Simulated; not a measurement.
BP under load (space group F-43m), PBEsol, rigid bands run with an electronic-structure code. Condition of this run: hydrostatic pressure 15 GPa (the target of the relaxation). Band gap 1.00 eV, N_c = 4.54e19 cm⁻³ and N_v = 3.92e19 cm⁻³ at 300 K, conductivity masses of 0.339 mₑ (electrons) and 0.397 mₑ (holes). Take k_BT = 0.02585 eV.

Find the intrinsic carrier density and the intrinsic Fermi level.

n_i = √(N_c N_v) exp(−E_g/2k_BT) = 4.22e19 × exp(−19.34) = 1.7e11 cm⁻³. The level lies (k_BT/2) ln(N_v/N_c) = -2 meV from mid-gap (positive towards the conduction band). Each 0.1 eV added to the gap lowers n_i by a factor of 6.9.

What thermal injection velocity √(2k_BT/πm) limits a ballistic channel?

9.24e6 cm/s for electrons and 8.54e6 cm/s for holes, a ratio of √(m_h/m_e) = 1.08, for dilute carriers.

What built-in voltage has an abrupt junction with N_A = 1e16 and N_D = 1e17 cm⁻³, all dopants ionised?

V_bi = E_g/e − (k_BT/e) ln(N_c N_v/(N_A N_D)) = 1.00 − 0.02585 × 14.39 = 0.63 V, for the computed gap.

Rigid bands with the computed gap; masses take one relaxation time for all states. Spin-orbit coupling is left out; where it splits the top of the valence band, N_v and the p-type Seebeck coefficient come out somewhat high without it.
